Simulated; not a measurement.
Starting structure for a constructed model of the (0001) surface of 4H silicon carbide, Si-terminated, (√3x√3)R30° B adatom at H3 (bottom of the slab: 3 H on 3 bottom sites).

```yaml
crystal:
  lattice:
    - [4.64113, 2.67956, 0.00000]
    - [-4.64113, 2.67956, 0.00000]
    - [0.00000, 0.00000, 26.50000]
  atoms:
    - { symbol: C, position: [0.00000, 0.00000, 0.34705] }
    - { symbol: C, position: [0.33333, 0.66667, 0.34705] }
    - { symbol: C, position: [0.66667, 0.33333, 0.34705] }
    - { symbol: Si, position: [0.00000, 0.33333, 0.37098] }
    - { symbol: Si, position: [0.33333, 0.00000, 0.37098] }
    - { symbol: Si, position: [0.66667, 0.66667, 0.37098] }
    - { symbol: C, position: [0.00000, 0.33333, 0.44286] }
    - { symbol: C, position: [0.33333, 0.00000, 0.44286] }
    - { symbol: C, position: [0.66667, 0.66667, 0.44286] }
    - { symbol: Si, position: [0.00000, 0.00000, 0.46652] }
    - { symbol: Si, position: [0.33333, 0.66667, 0.46652] }
    - { symbol: Si, position: [0.66667, 0.33333, 0.46652] }
    - { symbol: C, position: [0.00000, 0.00000, 0.53817] }
    - { symbol: C, position: [0.33333, 0.66667, 0.53817] }
    - { symbol: C, position: [0.66667, 0.33333, 0.53817] }
    - { symbol: Si, position: [0.00000, 0.66667, 0.56210] }
    - { symbol: Si, position: [0.33333, 0.33333, 0.56210] }
    - { symbol: Si, position: [0.66667, 0.00000, 0.56210] }
    - { symbol: C, position: [0.00000, 0.66667, 0.63398] }
    - { symbol: C, position: [0.33333, 0.33333, 0.63398] }
    - { symbol: C, position: [0.66667, 0.00000, 0.63398] }
    - { symbol: Si, position: [0.00000, 0.00000, 0.65764] }
    - { symbol: Si, position: [0.33333, 0.66667, 0.65764] }
    - { symbol: Si, position: [0.66667, 0.33333, 0.65764] }
    - { symbol: H, position: [0.00000, 0.00000, 0.30441] }
    - { symbol: H, position: [0.33333, 0.66667, 0.30441] }
    - { symbol: H, position: [0.66667, 0.33333, 0.30441] }
    - { symbol: B, position: [0.00000, 0.33333, 0.69559] }
```

Method: PBE (plane waves to 420 eV, PAW).

Set-up: 28 atoms, 10.4 Å thick at the start with caps and adatoms (thin: gaps and levels are the slab's own); mesh 6x6x1; 0.025 eV smearing; dipole correction on; 6 atoms held, the rest relaxed; held to the start's symmetry, so lower structures may exist; no spin, no spin-orbit, no U. Held atoms (counted from 1): 1, 2, 3, 4, 5, 6.

Which atoms move most when this structure relaxes, how far, and what energy is gained?

the energy falls by 0.61 eV. In PBE it lies 0.56 eV a 1x1 cell over the lowest computed structure of the same composition ((√3x√3)R30° B adatom at T4). Moves over a fifth of the largest (Å, atoms counted from 1):

```json
[
 {"atom": "B28", "Δx": "0.00", "Δy": "0.00", "Δz": "0.32"},
 {"atom": "Si22", "Δx": "-0.06", "Δy": "0.03", "Δz": "0.05"},
 {"atom": "Si23", "Δx": "0.00", "Δy": "-0.07", "Δz": "0.05"},
 {"atom": "Si24", "Δx": "0.06", "Δy": "0.03", "Δz": "0.05"}
]
```

Path of the relaxation:

| step | E − E_final (eV) |
|---|---|
| 1 | 0.612 |
| 2 | 0.075 |
| 3 | 0.006 |
| 4 | 0.001 |
| 5 | 0.000 |
| 6 | 0.000 |
